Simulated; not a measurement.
**A short convergence ladder for CeO2 (I4mm, 3 atoms in the cell)**

```yaml
crystal:
  lattice:
    - [0.00000, 2.69148, 2.69148]
    - [2.69148, 0.00000, 2.69148]
    - [2.69148, 2.69148, 0.00000]
  atoms:
    - { symbol: Ce, position: [0.00929, 0.00929, 0.99071] }
    - { symbol: O, position: [0.25000, 0.25000, 0.25000] }
    - { symbol: O, position: [0.75000, 0.75000, 0.75000] }
```

Base method: PBE (plane waves, PAW).

Base settings: basis.ecutwfc = 420 eV; kpoints.mp_grid.grid = 8 8 8; hamiltonian.xc = pbe; hamiltonian.pseudopotentials = {kind: paw} (the program's default PAW files); scf.occupations.method = fermi_dirac; scf.occupations.width = 0.01 eV.

**The width of Fermi-Dirac smearing**

The mesh stays at the base's, so the ladder's end is converged at best in this setting alone.

Only quantities that move along the ladder and can be compared are tabulated.

These are the values that this program gave, and no reference. The cell is a gapped insulator with an empty Ce 4f shell.

```csv
scf.occupations.width,free energy less the last step's (meV/atom),pressure (GPa),largest difference of a force vector from the last step's (eV/Å)
1 eV,-759.94,26.57,0.131
0.5 eV,-107.46,14.03,0.045
0.2 eV,-1.02,8.97,0.002
0.1 eV,0.00,8.84,0.000
0.02 eV,0.00,8.84,0.000
```

Widest scf.occupations.width that holds the forces within 0.005 eV/Å of the last step, with all finer ones: 0.2 eV; the step before is off by 0.045 eV/Å.

Widest scf.occupations.width that holds the pressure within 0.05 GPa of the last step, with all finer ones: 0.1 eV; the step before is off by 0.13 GPa.

Widest scf.occupations.width that holds the free energy within 0.5 meV/atom of the last step, with all finer ones: 0.1 eV; the step before is off by 1.0 meV/atom.

On the base run: the starting cell has typed, rounded lattice constants, without a prior relaxation at this level. Its lattice was rescaled by up to half a per cent. One atom was moved a little off its site on purpose. The empty Ce 4f states are treated without U or exact exchange, which can misplace them in energy. Spin-orbit terms, which matter for f shells, are left out. In the base run, with a pressure of about 9 GPa the cell is away from its equilibrium volume at this level. The program's pressure includes its estimate of the finite-basis (Pulay) stress.

Keys are those of the program.
